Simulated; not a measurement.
Subject: the energy change on adding Sn2 to slab B from Sn (white tin). Reaction: cell B + 2 Sn (white tin) → cell A. Negative: the products are lower in energy.

Cell A: a slab of Sn (grey tin, Fd-3m) cut along (111), 5 atoms, hexagonal cell of 4.71 Å (19.2 Å²), symmetry P3m1, 6.5 Å thick under 16 Å of vacuum, in-plane vectors held at the crystal's; planes from bottom to top: H | Sn × 4, its two faces unlike (dipole correction applied); added, foreign or displaced atoms, below the bottom plane: H bound to 1 Sn at 1.75 Å; against B it holds Sn2 more, on a cell with one atom a plane; spin state with PBE: run without spin, k-point mesh 11×11×1.
```
Sn4H
1.0
    4.70569     0.00000     0.00000
   -2.35284     4.07524     0.00000
    0.00000     0.00000    22.41868
H Sn
1 4
Cartesian
  0.00000   0.00000   7.96296
  0.00000   0.00000   9.71274
  0.00000   2.71683  10.64046
  0.00000   2.71683  13.51956
  2.35284   1.35841  14.48807
```

Cell B: a sheet of composition Sn2H laid out as a (111) plane of Sn (grey tin, Fd-3m), 3 atoms, hexagonal cell of 4.71 Å (19.2 Å²), symmetry P3m1, 2.8 Å thick under 16 Å of vacuum, in-plane vectors held at the crystal's; planes from bottom to top: H | Sn × 2, its two faces unlike (dipole correction applied); added, foreign or displaced atoms, below the bottom plane: H bound to 1 Sn at 1.76 Å; a model cell; spin state with PBE: run without spin, k-point mesh 11×11×1.
```xyz
3
Lattice="4.7057 0.0000 0.0000 -2.3528 4.0752 0.0000 0.0000 0.0000 18.6501" Properties=species:S:1:pos:R:3 pbc="T T T"
H      0.0000     0.0000     7.9569
Sn     0.0000     0.0000     9.7159
Sn     0.0000     2.7168    10.7206
```

Reference: Sn (white tin, I4₁/amd), 2 atoms in the cell, k-point mesh 22×22×22 on the run's own vectors. Conventional cell: a = 5.9457 Å, b = 5.9457 Å, c = 3.2170 Å, α = 90.00°, β = 90.00°, γ = 90.00°.

Plane-wave PAW calculations with the program, its default PAW set, cutoff 420 eV, 500 eV for r2SCAN. The structures are at rest with PBE, within the held lattices; other levels are single points on them. Neutral cells; Fermi-Dirac smearing of at most 0.10 eV in the solids, energies taken to zero width. The lattices are those relaxed with PBE or held as stated, so at other levels the solids can be strained, which adds to the spread. A dispersion term (D3(BJ), or D4 for r2SCAN) was computed beside these levels and is taken off wherever the name lacks it. Static lattices, no vibrational contributions. Cells are local rest points, mostly with their start's symmetry. The runs are scalar-relativistic, without spin-orbit coupling. Cells A and B each have an odd number of electrons and a bare Sn face with dangling bonds, yet were run without spin at both levels: magnetic states, which may lie lower and shift the value, weren't tried. Values are for these cell sizes. Cell A has symmetry P3m1 and got no random move, so less symmetric positions, which may lie lower, weren't tried. Cell B has symmetry P3m1 and got no random move, so less symmetric positions, which may lie lower, weren't tried.

What value does r2SCAN give?

-0.52 eV, for cell B + 2 Sn (white tin) → cell A.

How does the value move with the functional?


```csv
Level,value (eV),less r2SCAN
PBE,-0.33,0.19
```

The levels span 0.19 eV, from r2SCAN (-0.52) to PBE (-0.33).
